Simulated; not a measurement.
# What Al → Zn does to Al2O3

The parent structure is Al₂O₃ (space group R-3, No. 148; a = 4.814 Å, c = 13.445 Å (hexagonal axes); a cell from a computed database, its experimental status unchecked).

It is then changed as follows: Zn takes the place of Al on all its sites, then cell and atoms are relaxed.

Level of theory: PBEsol, PAW, 420 eV (without spin-orbit coupling). Settings: 11×11×11 k-points, 0.05 eV Fermi–Dirac smearing, for the changed cell.

| quantity | base | changed | shift |
|---|---|---|---|
| volume per atom | 9.00 Å³ | 10.79 Å³ | +1.79 Å³ |
| density | 3.76 g/cm³ | 5.51 g/cm³ | +1.741 g/cm³ |
| lattice parameter a | 4.814 Å | 5.149 Å | +0.335 Å |
| c/a ratio | 2.793 | 2.737 | -0.056 |
| space group | R-3 (No. 148) | R-3 (No. 148) | – |
| shortest interatomic distance | 1.837 Å | 1.962 Å | +0.125 Å |
| band gap (an upper bound: an edge found on the path is not a true extremum; the base alone) | 5.82 eV | zero | – |
| magnetic state | not spin-polarised | ferromagnetic | – |
| largest site moment | 0.00 μB | 0.52 μB | +0.52 μB |

Other magnetic orders, which the real material may have, were not ruled out. Whether these cells are dynamically stable was not tested. As relaxed here, Zn2O3 is a hypothetical phase, not in the database extracts checked.
